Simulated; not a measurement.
# Point defects in ZnS

Start from a 24-atom supercell of ZnS in the wurtzite structure (space group P6_3mc, No. 186) at its relaxed geometry.

```yaml
crystal:
  lattice:
    - [5.76766, -3.32996, -6.30566]
    - [3.84511, 6.65992, 0.00000]
    - [1.92255, -3.32996, 6.30566]
  atoms:
    - { symbol: Zn, position: [0.77783, 0.44442, 0.77768] }
    - { symbol: Zn, position: [0.44449, 0.61109, 0.44435] }
    - { symbol: Zn, position: [0.11116, 0.77775, 0.11101] }
    - { symbol: Zn, position: [0.77783, 0.94442, 0.77768] }
    - { symbol: Zn, position: [0.44449, 0.11109, 0.44435] }
    - { symbol: Zn, position: [0.11116, 0.27775, 0.11101] }
    - { symbol: Zn, position: [0.72227, 0.30553, 0.22213] }
    - { symbol: Zn, position: [0.38894, 0.47220, 0.88879] }
    - { symbol: Zn, position: [0.05560, 0.63886, 0.55546] }
    - { symbol: Zn, position: [0.72227, 0.80553, 0.22213] }
    - { symbol: Zn, position: [0.38894, 0.97220, 0.88879] }
    - { symbol: Zn, position: [0.05560, 0.13886, 0.55546] }
    - { symbol: S, position: [0.90266, 0.38200, 0.52801] }
    - { symbol: S, position: [0.56933, 0.54867, 0.19467] }
    - { symbol: S, position: [0.23600, 0.71534, 0.86134] }
    - { symbol: S, position: [0.90266, 0.88200, 0.52801] }
    - { symbol: S, position: [0.56933, 0.04867, 0.19467] }
    - { symbol: S, position: [0.23600, 0.21534, 0.86134] }
    - { symbol: S, position: [0.84711, 0.24311, 0.97245] }
    - { symbol: S, position: [0.51377, 0.40978, 0.63912] }
    - { symbol: S, position: [0.18044, 0.57645, 0.30579] }
    - { symbol: S, position: [0.84711, 0.74311, 0.97245] }
    - { symbol: S, position: [0.51377, 0.90978, 0.63912] }
    - { symbol: S, position: [0.18044, 0.07645, 0.30579] }
```

One neutral defect a cell, atoms relaxed at fixed cell.

All numbers come from DFT with PBE, PAW potentials and a 420 eV plane-wave cutoff, no spin-orbit coupling.

| case | gap of the supercell | total moment of the cell | pressure | largest displacement of a host atom from its site in the perfect cell |
|---|---|---|---|---|
| perfect supercell | 2.08 eV | – | 0.0 GPa | – |
| Mo on a S site, symmetric start | 0.46 eV | 2.0 μB | -0.3 GPa | 1.40 Å |
| Li interstitial (started 2.15 Å from the nearest host atom), symmetric start | zero | 0.0 μB | 2.3 GPa | – |
| S vacancy | ___ | 0.0 μB | ___ | ___ |

Q: What belongs in the blanks?

A: 
- S vacancy, gap of the supercell: 1.63 eV
- S vacancy, pressure: -2.1 GPa
- S vacancy, largest displacement of a host atom from its site in the perfect cell: 0.71 Å

The magnetic state is the one reached from the starting moments; the real material's order can differ, and small cells can't hold many antiferromagnetic ones. The cell is small, so the values are those of an ordered compound at a high defect concentration; dilute-limit values will differ. A case with no gap was solved on a k-mesh chosen for an insulator, which is coarse for it. Defects with a symmetric start began with the host atoms on their perfect sites, though the supercell's shape leaves no symmetry to hold them there; the S vacancy started slightly shaken. Starting moments died away, wholly or in part, for Li interstitial (started 2.15 Å from the nearest host atom) and S vacancy; another magnetic solution may exist. The gap for Mo on a S site joins edges of opposite spin (a spin-flip gap).
